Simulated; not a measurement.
## zinc-blende ZnSe: the defect F on the Se site (F_Se)

Level of theory: PBE, PAW (plane waves to 420 eV). A supercell of 64 sites (2×2×2 repeats of a cell of 8 atoms) was used; the energies come from a 2×2×2 shifted sampling of its zone. Site at the start: the Se site. Finite-size correction: monopole term and site-potential alignment. Dielectric constants: PBE linear response of the host. Host gap at this level: 1.15 eV. These values are not converged in cell size to better than tenths of an eV. PBE underestimates the host's gap, which shifts levels and can delocalise carriers. Spin–orbit coupling is left out. Each state is the lowest found from its start.

Formation energies E_f are given with the Fermi level at the valence-band maximum. Chemical conditions: Se-rich (Δμ(Se) = 0.00 eV, Δμ(F) = -2.73 eV, bounded by ZnF2 (P4_2/mnm); only phases computed here count, gases as isolated molecules at 0 K); Zn-rich (Δμ(Se) = -1.43 eV, Δμ(F) = -3.44 eV, bounded by ZnF2 (P4_2/mnm); only phases computed here count, gases as isolated molecules at 0 K). Reference phases: F: F2 molecule in a box, Se: trigonal Se.

Charges with a result: +1, 0, −1. Others weren't obtained, and one of them could lie lower, also by skipping a charge.

| charge | moment (μB) | largest move off a lattice site (Å) | image correction with alignment (eV) | E_f, Se-rich (eV) | E_f, Zn-rich (eV) |
|---|---|---|---|---|---|
| +1 | not spin-polarised | 0.68 | -0.02 | 0.78 | 0.06 |
| 0* | quenched | 0.57 | – | – | – |
| −1† | not spin-polarised | 1.12 | 0.29 | – | – |

* At this level the carrier isn't localised at the defect: at charge 0 electrons occupy the conduction band. Such a state is shallow or no state of the defect, and this cell gives it no level.

† Not settled in this cell, so no level is given: charge −1: level within 0.1 eV of a band edge or past it.

Starting moments that weren't kept: charge 0 began with 1 μB and ended with 0.0.

No other site or start that was run ended lower by more than 0.1 eV.

Flagged in the runs: a strain field that reaches the edge of the cell.
